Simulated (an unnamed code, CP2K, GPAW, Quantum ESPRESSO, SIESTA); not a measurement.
## One structure in several programs: KHF2 (I4/mcm, 8 atoms in the cell)

Self-consistent single point, at a second geometry (lattice scaled by 0.98). First geometry:

```
KHF2
1.0
   -2.79946     2.79946     3.35283
    2.79946    -2.79946     3.35283
    2.79946     2.79946    -3.35283
K H F
2 2 4
Direct
  0.75000   0.75000   0.00000
  0.25000   0.25000   0.00000
  0.50000   0.00000   0.50000
  0.00000   0.50000   0.50000
  0.35594   0.85594   0.21188
  0.64406   0.14406   0.78812
  0.85594   0.64406   0.50000
  0.14406   0.35594   0.50000
```

Shared settings, as the unnamed code writes them: kpoints.mp_grid.grid = 7 7 7; scf.occupations.method = fermi_dirac; scf.occupations.width = 0.05 eV. Potentials and cutoffs stand in the table.

```
code                                                                                                                                 model  ΔF from the first geometry (meV/atom)  pressure (GPa)  largest force (eV/Å)  gap on the mesh (eV)       cutoff
----------------  ------------------------------------------------------------------------------------------------------------------------  -------------------------------------  --------------  --------------------  --------------------  -----------
unnamed                                                                                                LDA (PW92), PAW files made with PBE                                   -4.3            0.30                 0.707                 7.192      default
CP2K                                                  LDA (Pade form), GPW, DZVP-MOLOPT-SR-GTH basis, GTH-PADE potentials (GTH_POTENTIALS)                                   -2.3            1.15                 0.757                 7.318  grid 550 Ry
Quantum ESPRESSO                                                                       LDA (PZ), GBRV 1.5 ultrasoft (LDA) pseudopotentials                                   -3.3           -0.17                 0.804                 7.173        40 Ry
SIESTA            LDA PW92, numerical atomic orbitals DZP, PseudoDojo LDA standard norm-conserving potentials (rewritten from UPF to PSML)                                  -11.8           -0.88                 0.861                 6.901  grid 400 Ry
GPAW                                                                         LDA (Perdew-Wang 92), GPAW PAW datasets LDA (gpaw-data 1.0.1)                                   -3.4               –                 0.773                 7.182       950 eV
```

For Quantum ESPRESSO (by 0.7 GPa) the energy change implies a higher mean pressure, against the two pressures, than for the other programs: a sign of finite-basis (Pulay) stress.

A dash marks a value that a program does not give, or that is left out as unsure.

Gaps are read on the mesh.

The spread over the programs that give each value: ΔF from the first geometry within 9.5 meV/atom; pressure within 2.03 GPa; largest force within 0.154 eV/Å; gap on the mesh within 0.417 eV.

CP2K and SIESTA use small atom-centred bases, whose incompleteness enters pressures, forces and empty levels differently from a plane-wave cutoff. The unnamed code's pressure is given at a fixed set of plane waves, as the other plane-wave codes print theirs; with its correction for the finite basis it is 0.74 GPa (the shift of 0.44 GPa shows how far the cutoff is from converged). The pressure of GPAW is left out: its cutoff lies under the one at which its stress was checked. The same LDA comes in different parametrisations, which differ slightly. In the pressure, CP2K (by 1.09) lies more than 1 GPa from the median of the plane-wave programs. In the gap, CP2K (by 0.136) and SIESTA (by 0.281) lie more than 0.12 eV from the median of the plane-wave programs.

The starting cell comes from a database of computed structures (which also holds hypothetical and non-ambient phases and stackings), without a prior relaxation at this level. For this run, on top of that: lattice scaled by 0.98.

Left out of this page: ABINIT (with a known weakness of the program).

Keys are those of the unnamed code.
